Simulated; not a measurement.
The program is run on BaO (Fm-3m, 2 atoms in the cell), and the run fails. The aim is a self-consistent single point with DFT, LDA (PW92), plane waves, PAW files made with PBE.

Cell that was meant: a = 3.9213 Å, b = 3.9213 Å, c = 3.9213 Å, α = 60.00°, β = 60.00°, γ = 60.00°.

Part of the input:

Input:
```yaml
    - { symbol: Ba, position: [0.000000, 0.000000, 0.000000] }
    - { symbol: O, position: [0.500000, 0.500000, 0.500000] }
kpoints:
  mp_grid: { grid: [8, 8, 8], shift: [1, 1, 1] }
hamiltonian:
  xc: lda
  pseudopotentials: { paw: { folder: ./paw }, kind: paw }
```

Output (repeated stretches shortened):

```
Error: invalid value for `kpoints.mp_grid.shift`: each number counts steps of the mesh from Γ, half a step is 0.5 and a whole step moves no point: type 0.5 for a flag of 1, and leave whole steps out of any other number: each must be finite and in (-1, 1); got [1, 1, 1]
```

Problem. From the messages shown, name the fault and mend the input.

Solution. The fault is a mesh shift typed as a flag of 1. The shift is counted in steps of the mesh here, so half a step is 0.5; the flag 1 belongs to another code's convention. To fix it, type 0.5 for half a step, or no shift. The program stopped before any SCF iteration.

The sound input it was made from differs as follows (other fixes are possible):
```diff
-  mp_grid: { grid: [8, 8, 8], shift: [1, 1, 1] }
+  mp_grid: { grid: [8, 8, 8] }
```

With that input, the run converged in 9 iterations: free energy E − TS (on the zero of these files) -6337.6896 eV; top of the valence band (on the code's own zero) 8.15 eV; gap on the k-point mesh 1.92 eV; pressure -4.53 GPa (DFT, LDA (PW92), plane waves, PAW files made with PBE).

On the sound input: the starting cell comes from a database of computed structures (which also holds hypothetical and non-ambient phases and stackings), without a prior relaxation at this level. Its lattice was rescaled by a random factor within 2.5 % of one. With a pressure of about -5 GPa the cell is away from its equilibrium volume at this level. The program's pressure includes its estimate of the finite-basis (Pulay) stress.
